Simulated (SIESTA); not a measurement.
SIESTA is run on Mn2TeSe (R-3m, 4 atoms in the cell), and the run fails. The aim is a self-consistent single point with DFT, GGA PBEsol, numerical atomic orbitals DZP, PseudoDojo PBEsol standard norm-conserving potentials (rewritten from UPF to PSML).

This input was run:

```
# files in the folder: Mn.psml Te.psml Se.psml (PseudoDojo PBEsol standard)
SystemName  Mn2TeSe
SystemLabel Mn2TeSe

NumberOfAtoms                4
NumberOfSpecies              3
%block ChemicalSpeciesLabel
  1 25 Mn
  2 52 Te
  3 34 Se
%endblock ChemicalSpeciesLabel
LatticeConstant              7.031325 Ang
%block LatticeVectors
     0.285469239    0.164815735    0.944109681
    -0.285469239    0.164815735    0.944109681
     0.000000000   -0.329631613    0.944109681
AtomicCoordinatesFormat      Ang
%block AtomicCoordinatesAndAtomicSpecies
    -0.000000000   -0.000000257    5.123917125  1
     0.000000000   -0.000000743   14.791108875  1
     0.000000000   -0.000000500    9.957513000  2
     0.000000000    0.000000000    0.000000000  3
%endblock AtomicCoordinatesAndAtomicSpecies

XC.functional                GGA
XC.authors                   PBEsol
PAO.BasisSize                DZP
PAO.EnergyShift              0.005 Ry
MeshCutoff                   300 Ry
%block kgrid.MonkhorstPack
    5   0   0  0.5
    0   5   0  0.5
    0   0   5  0.5
%endblock kgrid.MonkhorstPack
OccupationFunction           FD
ElectronicTemperature        100.0 meV
Spin                         polarized
%block DM.InitSpin
  1 +4.00
  2 +4.00
  3 +0.00
  4 +0.00
%endblock DM.InitSpin

MaxSCFIterations             150
SCF.Mixer.Method             Pulay
SCF.Mixer.Weight             0.1
SCF.Mixer.History            6
SCF.DM.Tolerance             1.0E-05
Diag.ParallelOverK           true
WriteForces                  true
Charge.Mulliken              end
```

Output (repeated stretches shortened):

```
reinit: Reading from file input.fdf

reinit: System Name: Mn2TeSe
reinit: System Label: Mn2TeSe

NOTE on units for spin output:
{S} is the spin magnetic moment, in units of the Bohr magneton,
assuming a g-factor for the electron spin of exactly 2.
The spin magnetic moment is then numerically equal to the charge inbalance,
in units of electrons, between the spin-up and -down channels.

ERROR

FDF module: fdf_bline: block_fdf structure not initialized

     File: fdf.F90
     Line:  2491
Note: The following floating-point exceptions are signalling: IEEE_INVALID_FLAG IEEE_OVERFLOW_FLAG
STOP Stopping Program
```

From the messages shown, name the fault and mend the input.

The fault is a section without its end line. The block LatticeVectors is opened but never closed, so the parser can't read it as a block. To fix it, close the block. The program stopped before any SCF iteration.

An input that runs soundly differs in these lines (not the only fix; some lines may just follow from the change or write a value another way):
```diff
+%endblock LatticeVectors
```

With that input, the run converged in 17 iterations: free energy E − TS -12060.1605 eV; Fermi level (on the code's own zero) -3.42 eV; pressure -5.66 GPa; largest force (vector length) 0.141 eV/Å; size of the cell's spin moment 9.38 μB (DFT, GGA PBEsol, numerical atomic orbitals DZP, PseudoDojo PBEsol standard norm-conserving potentials (rewritten from UPF to PSML)).

On the sound input: the starting cell comes from a database of computed structures (which also holds hypothetical and non-ambient phases and stackings), without a prior relaxation at this level. Its lattice was rescaled by a random factor within 2.5 % of one. The magnetic order is the one reached from the typed start; others were not searched systematically. Values carry the incompleteness of an atom-centred basis. With a pressure of about -6 GPa the cell is away from its equilibrium volume at this level.
